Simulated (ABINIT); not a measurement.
## Short convergence ladders for GaN (F-43m, 2 atoms in the cell)

```yaml
crystal:
  lattice:
    - [0.00000, 2.24870, 2.24870]
    - [2.24870, 0.00000, 2.24870]
    - [2.24870, 2.24870, 0.00000]
  atoms:
    - { symbol: Ga, position: [0.00000, 0.00000, 0.00000] }
    - { symbol: N, position: [0.25000, 0.25000, 0.25000] }
```

Base method: PBE, PAW (JTH v2.0 PBE PAW) (plane waves; ABINIT 10.0.3).

Base settings: pseudos = [Ga.GGA_PBE-JTH.xml, N.GGA_PBE-JTH.xml]; ecut = 26 Ha; pawecutdg = 52 Ha; ixc = 11; occopt = 3; tsmear = 0.00073499 Ha; ngkpt = 7 7 7; nshiftk = 1; shiftk = 0 0 0; potentials = JTH v2.0 PBE PAW.

The count of work is k-points × plane waves × bands × iterations; it is no time. Core times come from one kind of shared machine, to one figure; runs under 30 s give none.

**The force threshold of a relaxation**

On GaN (R3m, 2 atoms in the cell): one atom moved by 0.15 angstrom.

In this ladder: toldfe = default; tolvrs = 1e-11; ionmov = 2; ntime = 40. The threshold tolmxf applies to each Cartesian component of the forces, while the table gives the length of the largest force vector, which can therefore lie above it.

The mesh stays at the base's, so the ladder's end is converged at best in this setting alone.

Only quantities that move along the ladder and can be compared are tabulated.

These are the values that this program gave, and no reference: the one-centre exchange-correlation terms come from a truncated expansion.

```csv
tolmxf,free energy less the last step's (meV/atom),largest force left (eV/Å),relaxation steps,core time / last (rough)
0.00389 Ha/bohr,0.08,0.0660,4,0.7
0.00194 Ha/bohr,0.08,0.0660,4,0.7
0.000972 Ha/bohr,0.08,0.0660,4,0.7
0.000583 Ha/bohr,0.00,0.0050,5,0.9
0.000389 Ha/bohr,0.00,0.0050,5,1.0
0.000194 Ha/bohr,0.00,0.0050,5,0.9
9.72e-05 Ha/bohr,0.00,0.0050,5,1
3.89e-05 Ha/bohr,0.00,0.0000,6,1
1.94e-05 Ha/bohr,0.00,0.0000,6,1
```

Coarsest tolmxf that holds the largest force left within 0.02 eV/Å of the last step, with all finer ones: 0.000583 Ha/bohr; the step before is off by 0.066 eV/Å.

Coarsest tolmxf that holds the free energy within 0.05 meV/atom of the last step, with all finer ones: 0.000583 Ha/bohr; the step before is off by 0.08 meV/atom.

**The size of the supercell around a displaced atom**

On GaN (F-43m, 4 atoms in the cell), and larger cells.

Steps: 2 x 1 x 1 supercell, one Ga atom moved by 0.02 angstrom along z; 2 x 2 x 1 supercell, one Ga atom moved by 0.02 angstrom along z; and so on, with the mesh thinned in proportion.

Only quantities that move along the ladder and can be compared are tabulated.

These are the values that this program gave, and no reference: the one-centre exchange-correlation terms come from a truncated expansion.

| atoms | largest change of a force by the displacement (eV/Å) | count of work / last | core time / last (rough) |
|---|---|---|---|
| 4 | 0.3320 | 0.30 | 0.1 |
| 8 | 0.4116 | 0.45 | 0.2 |
| 16 | 0.3802 | 1.0 | 1 |

Smallest size that holds the largest change of a force by the displacement within 0.005 eV/Å: not settled: the last two steps still differ by 0.031 eV/Å, over half the tolerance, so the ladder does not show it.

On the base run: the starting cell has typed, rounded lattice constants, without a prior relaxation at this level. Its lattice was rescaled by up to half a per cent. In the base run, with a pressure of about 7 GPa the cell is away from its equilibrium volume at this level.
